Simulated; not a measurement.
Response to strain in CdSe

Consider CdSe in the zinc blende structure (space group F-43m, No. 216; a = 6.133 Å). Axes: x, y, z lie along the cube axes.

Strains are applied to the cell and any free atomic positions relax; under biaxial strain the out-of-plane vector relaxes too.

Level of theory: plane-wave PAW DFT at the r2SCAN level (unnamed code 500 eV), no spin-orbit coupling.

Candidates:
(a) biaxial strain −0.50 %, plane normal [001], relaxed out of plane
(b) biaxial strain −1.50 %, plane normal [001], relaxed out of plane
(c) biaxial strain −2.50 %, plane normal [001], relaxed out of plane
(d) biaxial strain −2.00 %, plane normal [001], relaxed out of plane

Notes on the quantities. in-plane stress: mean in-plane stress (compression positive).

Question: Order them by in-plane stress, lowest first.

Answer: (a) biaxial strain −0.50 %, plane normal [001], relaxed out of plane (+0.2 GPa), (b) biaxial strain −1.50 %, plane normal [001], relaxed out of plane (+0.7 GPa), (d) biaxial strain −2.00 %, plane normal [001], relaxed out of plane (+0.9 GPa), (c) biaxial strain −2.50 %, plane normal [001], relaxed out of plane (+1.1 GPa)

No phonon test of stability was made.
